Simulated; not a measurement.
# A computed series for Sn: response to strain

Base system: Sn in the diamond structure (space group Fd-3m, No. 227; relaxed with 0.1 eV smearing).

```xyz
2
Lattice="0.0000 3.3279 3.3279 3.3279 0.0000 3.3279 3.3279 3.3279 0.0000" Properties=species:S:1:pos:R:3 pbc="T T T"
Sn     3.3279     3.3279     3.3279
Sn     4.9918     4.9918     4.9918
```

Cartesian axes are those of the cell as printed.

Strains are applied to the cell and any free atomic positions relax; under biaxial strain the out-of-plane vector relaxes too.

Level of theory: plane-wave PAW DFT at the PBE level (unnamed code 420 eV), no SOC, earlier PAW set.

Candidates:
(a) strain tensor (xx, yy, zz, yz, xz, xy) = (+0.17, +0.79, −0.52, +1.12, +0.59, +1.16) %
(b) biaxial strain −2.60 %, plane normal [001], relaxed out of plane
(c) uniaxial strain ε_zz = −4.59 %
(d) biaxial strain +0.20 %, plane normal [110], relaxed out of plane

Notes on the quantities. energy relative to the base: free energy F.

Order them by energy relative to the base, lowest first.

(d) biaxial strain +0.20 %, plane normal [110], relaxed out of plane (+0.1 meV/atom), (a) strain tensor (xx, yy, zz, yz, xz, xy) = (+0.17, +0.79, −0.52, +1.12, +0.59, +1.16) % (+3.7 meV/atom), (b) biaxial strain −2.60 %, plane normal [001], relaxed out of plane (+9.3 meV/atom), (c) uniaxial strain ε_zz = −4.59 % (+14 meV/atom)

A biaxial case was relaxed in a doubled cell and then solved in the primitive one. Whether these cells are dynamically stable was not tested.
